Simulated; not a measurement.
Worked sum: formation energy of the neutral P_Si in Si (diamond, Fd-3m)

This concerns the formation energy of the neutral P_Si in Si (diamond, Fd-3m). Reaction: P (black phosphorus) + 215 Si (diamond) → cell A.

A: a supercell of 216 sites of Si (diamond, Fd-3m) with P on a Si site (4 Si at 2.34 Å); an odd number of electrons; run from zero starting moments and left without moments, though a neutral P donor really holds one unpaired electron.

Setting: static, neutral cells (PAW) whose structures rest at the PBE+D3(BJ) level. The program runs with its default PAW set. Other levels take these structures. The lattices are those relaxed with PBE+D3(BJ), so at other levels the solids can be strained. Larger cells are relaxed from a start prepared with the learned potential CHGNet till forces fall under 0.03 eV/Å, which some starts already meet. A dispersion term (D3(BJ), or D4 for r2SCAN) was computed beside these levels and is taken off wherever the name lacks it. Space groups of crystals are read within 0.01 Å. The 216-site cells are run at a single k-point. Mesh and cell size may move defect energies by 0.1 eV or more, which is as much as the result here.

Total energies of the cells in eV, at zero smearing width. They compare only within one column; the weights balance every element.

| cell | atoms | weight | PBE |
|---|---|---|---|
| A: Si:P_Si | 216 | +1 | -137450.59032 |
| P (black phosphorus) | 4 | −1/4 | -3022.56607 |
| Si (diamond) | 216 | −215/216 | -137330.85570 |

PBE: (-137450.59032) − 1/4 × (-3022.56607) − 215/216 × (-137330.85570) = 0.116 eV.
